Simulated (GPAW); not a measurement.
GPAW run on MoW (Cmm2, 2 atoms in the cell): self-consistent single point.

Computed with PBEsol, GPAW PAW datasets PBEsol (made by gpaw-setup) (plane waves; GPAW).

```
MoW
1.0
    1.57139    -2.22313     0.00000
    1.57139     2.22313     0.00000
    0.00000     0.00000     4.46416
Mo W
1 1
Direct
  0.00000   0.00000   0.01120
  0.50000   0.50000   0.50000
```

Reference input (self-consistent single point, DFT PBEsol, plane waves, GPAW PAW datasets PBEsol (made by gpaw-setup)): mode = pw; ecut = 600 eV; xc = PBEsol; kpts = 6 6 4; mesh shift (steps) = 0 0 0; occupations.name = fermi-dirac; occupations.width = 0.1 eV; nbands = -6; symmetry.symmorphic = false; symmetry.tolerance = 0.0005; maxiter = 150. This run's input differs from it in these lines:

```diff
@@ -16,3 +16,3 @@
             occupations=FermiDirac(0.1),
-            nbands=-6,
+            nbands=-1,
             symmetry={'symmorphic': False, 'tolerance': 0.0005},
```

Output (repeated stretches shortened):

```
     iter     time        total  log10-change:
                         energy   eigst   dens
iter:   1 --:--:--   -26.098021
iter:   2 --:--:--   -25.647212   -0.53  -1.20
iter:   3 --:--:--   -24.817489   -0.17  -1.24
iter:   4 --:--:--   -24.717788   -0.57  -1.39
iter:   5 --:--:--   -24.643453   -0.63  -1.53
iter:   6 --:--:--   -24.732371   -0.69  -1.85
iter:   7 --:--:--   -24.801743   -0.97  -1.86
iter:   8 --:--:--   -24.544181   -1.02  -1.76
iter:   9 --:--:--   -24.517976   -1.79  -2.04
iter:  10 --:--:--   -24.520721   -2.57  -2.71
iter:  11 --:--:--   -24.522162c  -2.44  -2.82
iter:  12 --:--:--   -24.521734c  -3.02  -2.84
   [... lines left out ...]
iter: 150 --:--:--   -24.535676c  -6.82  -6.29c

Did not converge!

Here are some tips:

1) Make sure the geometry and spin-state is physically sound.
2) Use less aggressive density mixing.
3) Solve the eigenvalue problem more accurately at each scf-step.
4) Use a smoother distribution function for the occupation numbers.
5) Try adding more empty states.
6) Use enough k-points.
7) Don't let your structure optimization algorithm take too large steps.
8) Solve the Poisson equation more accurately.
9) Better initial guess for the wave functions.

See details here:

    https://gpaw.readthedocs.io/documentation/convergence.html
Traceback (most recent call last):
   [... frames left out ...]
gpaw.KohnShamConvergenceError: Did not converge!  See text output for help.
```

The run ended unconverged after 150 iterations. 

The starting cell comes from a database of computed structures (which also holds hypothetical and non-ambient phases and stackings), without a prior relaxation at this level. Its lattice was rescaled by up to half a per cent. One atom was moved a little off its site on purpose.

Cost on one core of a shared machine: roughly 3 min.
